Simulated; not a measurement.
Defect: interstitial H in beta Si3N4, charge state +1. The step: one H atom jumps by itself; the atom moves 2.06 Å along (0.31, 0.12, 0.08) of the unit cell; the moving atom starts with neighbours N at 1.08, N at 1.64 Å and ends with N at 1.04; 2 Si at 2.18 Å. A PBE band (plane-wave PAW, the Γ point alone, 224 host sites, 64 SCF runs with any check of the saddle's order, static, no finite-size correction) gives a forward barrier of 1.75 eV. The program found a first-order saddle point. The charge state is imposed; whether it is stable for some Fermi level was not computed. Sites that were not tried may lie lower.

Single points at the band's start and saddle point can refine it. Rough cost of one point, in units of the band's mean SCF on the same machine:

```csv
Level,Cost of one point
"PBE, a 2×2×2 k-point mesh shifted by half a step along c",about 10
"r2SCAN at 500 eV, the Γ point alone",about 3
"HSE06, Γ point alone",about 20
```

Problem. Which of these move the barrier by more than 0.1 eV, and how far does each move it?

Solution. PBE, a 2×2×2 k-point mesh shifted by half a step along c: 0.00 eV; r2SCAN at 500 eV, the Γ point alone: +0.12 eV; HSE06, Γ point alone: +0.15 eV. Each functional is compared with PBE at the same k-points.

The program is a code for electronic structure.
